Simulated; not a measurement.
Here is the system:

```xyz
5
Lattice="4.1370 0.0000 0.0000 -2.0685 3.5828 0.0000 0.0000 0.0000 9.9733" Properties=species:S:1:pos:R:3 pbc="T T T"
Se     2.0685     1.1943     1.4955
Bi     0.0000     2.3885     3.0504
Se     0.0000     0.0000     4.9867
Bi     2.0685     1.1943     6.9230
Se     0.0000     2.3885     8.4778
```

No spin polarisation.

All numbers come from r2SCAN+rVV10 (PAW, no spin-orbit coupling). Settings: 9×9×4 k-points, 0.05 eV Fermi–Dirac smearing.

### Question
What gap character (in this cell's own zone, which can be folded) does the calculation give?

### Answer
Direct at Γ.

### Question
What is the computed band gap?

### Answer
0.73 eV.

With Bi present, leaving out spin-orbit coupling can change the band edges. Whether these cells are dynamically stable was not tested. The cell was made from Bi₂Se₃ in the Bi2Te3 type structure (space group R-3m, No. 166) by this change: the layers are restacked (one layer a cell, next layer not shifted, start P-3m1; a/√3 is a third of the long diagonal of a hexagonal layer's cell, and shifts in brackets are in units of the in-plane vectors) and relaxed.
